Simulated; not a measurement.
## Sn4Au, element substitutions

Start from Sn4Au (space group Ccce, No. 68; a = 6.5225 Å, b = 11.7601 Å, c = 6.4897 Å).

Each row replaces one element on all its sites; cell and atoms are relaxed.

Method: PBEsol/PAW, no SOC.

```json
[
 {"case": "base", "shortest interatomic distance": "2.858 Å", "density": "8.96 g/cm³"},
 {"case": "Sn → Sb", "shortest interatomic distance": "2.816 Å", "density": "8.72 g/cm³"},
 {"case": "Sn → Te", "shortest interatomic distance": "2.705 Å", "density": "8.32 g/cm³"},
 {"case": "Au → I", "shortest interatomic distance": "3.128 Å", "density": "6.37 g/cm³"}
]
```

A substituted structure can be a hypothetical phase: it was relaxed in the symmetry of its start and not tested for stability.
